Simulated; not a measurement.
Base system: an 18-atom supercell of CaF2 in the fluorite structure (space group Fm-3m, No. 225; a = 5.4391 Å) at its relaxed geometry.

Computed with r2SCAN (PAW, scalar-relativistic without spin-orbit coupling).

One neutral defect a cell, atoms relaxed at fixed cell.

One change was made to it. Results:

The total moment of the cell comes out as 0.0 μB; the pressure goes from zero to 9.2 GPa; the gap of the supercell shrinks by 7.78 eV, from 8.03 eV to 0.25 eV; the largest displacement of a host atom from its site in the perfect cell amounts to 0.42 Å.

### Question
Name the change that was made.
A) F interstitial (started 1.90 Å from the nearest host atom)B) Ca interstitial (started 2.36 Å from the nearest host atom)
C) Sr on a Ca site

### Answer
B, Ca interstitial (started 2.36 Å from the nearest host atom). For comparison, the gap of the supercell in the other runs: Sr on a Ca site gives 8.10 eV; F interstitial (started 1.90 Å from the nearest host atom) gives 0.98 eV.

Other magnetic orders, which the real material may have, were not ruled out. In so small a cell the defect repeats every few ångströms: this is an ordered compound, not a dilute defect. The F interstitial started unshaken, at a site without symmetry; the others started slightly shaken. Seeded moments were not kept for Ca interstitial (started 2.36 Å from the nearest host atom) and Sr on a Ca site.
